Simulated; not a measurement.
We consider spinel CdAl₂O₄, described by LDA (plane waves, PAW).

Settings: plane-wave cutoff 520 eV, 8×8×8 k mesh, Fermi–Dirac smearing 0.01 eV, scalar-relativistic PAW data made under PBE.

A third-order Birch–Murnaghan fit to the energies gives V0 = 10.192 Å³/atom, B0 = 201 GPa, B′ = 4.3.

| V (Å³/atom) | P (GPa) |
|---|---|
| 9.784 | (withheld) |
| 9.988 | (withheld) |
| 10.192 | 0.00 |
| 10.395 | (withheld) |
| 10.599 | (withheld) |

Q: Estimate the withheld pressures from this fit; the answers are the runs' own values.

A: 
- 9.784, P (GPa): 8.95
- 9.988, P (GPa): 4.24
- 10.395, P (GPa): -3.82
- 10.599, P (GPa): -7.26

The formula P = (3/2) B0 (x^(7/3) − x^(5/3)) [1 + (3/4)(B′ − 4)(x^(2/3) − 1)] with x = V0/V meets the computed pressures within 0.03 GPa when these rounded values are put in.

Measured, for comparison: equilibrium volume per atom 10.41 Å³/atom (temperature not stated, no zero-point or thermal correction, from a published cell, temperature and pressure not stated; as tabulated in Brik et al. (2014), arXiv:1401.6631). Computed less measured: equilibrium volume per atom -2.1 %.

The program is an electronic-structure code.
